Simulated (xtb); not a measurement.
xtb 6.7.1, GFN1-xTB: Ru(MeCp)2 cation (C[c-]1cccc1.C[c-]1cccc1.[Ru+2]), charge +1, multiplicity 2, 27 atoms. The geometry is a generated start, not checked to be a minimum at this level.

| Quantity | Result |
|---|---|
| method | GFN1-xTB |
| --acc | 1 (default) |
| --etemp (K) | 300 (default) |
| detailed input (--input) | none: ANC optimiser, Lindh (1995) Hessian, microcycle=20, maxdispl=1.0, hlow=0.01 (default) |
| basis functions | 86 |
| valence electrons | 69 |

```xyz
27

Ru     0.7271    -0.0633     0.0373
C     -2.0696    -1.9361    -0.2656
C     -0.6430    -1.8045     0.1866
C     -0.2067    -1.4376     1.4935
C      1.2055    -1.6063     1.5611
C      1.6509    -2.0740     0.2936
C      0.5134    -2.1895    -0.5545
H     -2.1551    -2.7231    -1.0128
H     -2.4393    -1.0112    -0.7099
H     -2.7104    -2.1827     0.5794
H     -0.8567    -1.2201     2.3322
H      1.8057    -1.5413     2.4592
H      2.6470    -2.4272     0.0649
H      0.5052    -2.6458    -1.5359
C     -1.7277     2.2617     0.0631
C     -0.3042     1.8853    -0.2388
C      0.2001     1.4398    -1.4957
C      1.6196     1.3655    -1.4103
C      2.0002     1.7611    -0.0983
C      0.8150     2.0742     0.6256
H     -1.7548     3.0801     0.7807
H     -2.2846     1.4262     0.4884
H     -2.2345     2.5767    -0.8475
H     -0.3837     1.3270    -2.4014
H      2.2928     1.1930    -2.2398
H      3.0124     1.9377     0.2407
H      0.7753     2.5345     1.6040
```

Charge 1 and multiplicity 2 are set for this test and not shown to be the ground state. GFN-xTB has no spin term: --uhf 1 sets the occupations alone.

The structure is relaxed from this start with --opt LEVEL for the levels crude, sloppy, loose, lax, normal, tight, vtight, extreme, once each. Up to the end of the extreme run atoms move by at most 0.96 Å along an axis.

### Question
What is the loosest level that ends within 1 meV of the extreme run, and how many cycles does it take?

### Answer
normal: 56 cycles against 94, ending 0.58 meV above.

| level | cycles | energy above the extreme run (meV) | gradient norm (eV/Å) |
|---|---|---|---|
| crude | 5 | 80 | 0.12 |
| sloppy | 5 | 80 | 0.12 |
| loose | 7 | 78 | 0.089 |
| lax | 11 | 75 | 0.047 |
| normal | 56 | 0.58 | 0.022 |
| tight | 58 | 0.51 | 0.016 |
| vtight | 94 | under 0.01 | 0.0017 |
| extreme | 94 | — | 0.0017 |
